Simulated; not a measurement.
# ZnF2: response to strain

Consider ZnF₂ in the rutile structure (space group P4_2/mnm, No. 136).

```
ZnF2
1.0
    4.71731     0.00000     0.00000
    0.00000     4.71731     0.00000
    0.00000     0.00000     3.12851
Zn F
2 4
Direct
  0.00000   0.00000   0.00000
  0.50000   0.50000   0.50000
  0.30383   0.30383   0.00000
  0.80383   0.19617   0.50000
  0.19617   0.80383   0.50000
  0.69617   0.69617   0.00000
```

Cartesian axes are those of the cell as printed.

Strains are applied to the cell and any free atomic positions relax; under biaxial strain the out-of-plane vector relaxes too.

Calculations: Kohn–Sham DFT with the PBEsol functional, run with PAW and 420 eV plane waves, no SOC.

Computed cases, in order: the unstrained base; biaxial strain +0.60 %, plane normal [001], relaxed out of plane; biaxial strain +1.20 %, plane normal [001], relaxed out of plane; biaxial strain +1.80 %, plane normal [001], relaxed out of plane; biaxial strain +2.40 %, plane normal [001], relaxed out of plane.

### Question
Between which two neighbouring cases does the gap turn between direct and indirect?

### Answer
Between biaxial strain +1.20 %, plane normal [001], relaxed out of plane (3.49 eV, direct at Γ) and biaxial strain +1.80 %, plane normal [001], relaxed out of plane (3.50 eV, indirect, R → Γ). The whole series: the unstrained base: 3.45 eV, direct at Γ; biaxial strain +0.60 %, plane normal [001], relaxed out of plane: 3.47 eV, direct at Γ; biaxial strain +1.20 %, plane normal [001], relaxed out of plane: 3.49 eV, direct at Γ; biaxial strain +1.80 %, plane normal [001], relaxed out of plane: 3.50 eV, indirect, R → Γ; biaxial strain +2.40 %, plane normal [001], relaxed out of plane: 3.50 eV, indirect, R → Γ.

No phonon test of stability was made.
